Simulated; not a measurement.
System: rock-salt LuN. Method: r²SCAN (plane waves, PAW).

Settings: plane-wave cutoff 560 eV, 20×20×20 k mesh, Fermi–Dirac smearing 0.05 eV, scalar-relativistic PAW data made under PBE.

Response to compression and expansion:

| V (Å³/atom) | P (GPa) | smallest gap on the k mesh (eV) |
|---|---|---|
| 12.485 | 13.02 | 0.000 |
| 12.750 | 8.25 | 0.030 |
| 13.016 | 3.93 | 0.118 |
| 13.282 | 0.02 | 0.199 |
| 13.547 | -3.52 | 0.275 |
| 13.813 | -6.72 | 0.345 |
| 14.079 | -9.62 | 0.410 |

Spin–orbit coupling is not included; it can close the smallest gap of 0.20 eV.
